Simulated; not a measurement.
## A computed series for LiF: response to strain

Consider LiF in the rock salt structure (space group Fm-3m, No. 225; a = 4.008 Å). Axes: x, y, z lie along the cube axes.

Strains are applied to the cell and any free atomic positions relax; under biaxial strain the out-of-plane vector relaxes too.

All numbers come from Kohn–Sham DFT with the PBEsol functional, run with PAW and 420 eV plane waves, no spin-orbit coupling.

```csv
"biaxial strain, plane normal [111], relaxed out of plane (%)",out-of-plane strain (%)
0,0.00
0.42,-0.18
0.83,?
1.25,-0.51
1.67,-0.68
2.08,-0.85
2.5,-1.02
```

Problem. Fit ε⊥ = −νε + γε² (strains in %) to the rows shown and predict the withheld row.

Solution. Least squares on the printed values gives ν = 0.41 (the biaxial Poisson response) and γ = 0.002 (largest residual 0.01 %); this predicts -0.34 %, and the run gives -0.34 %, in agreement.

No phonon test of stability was made.
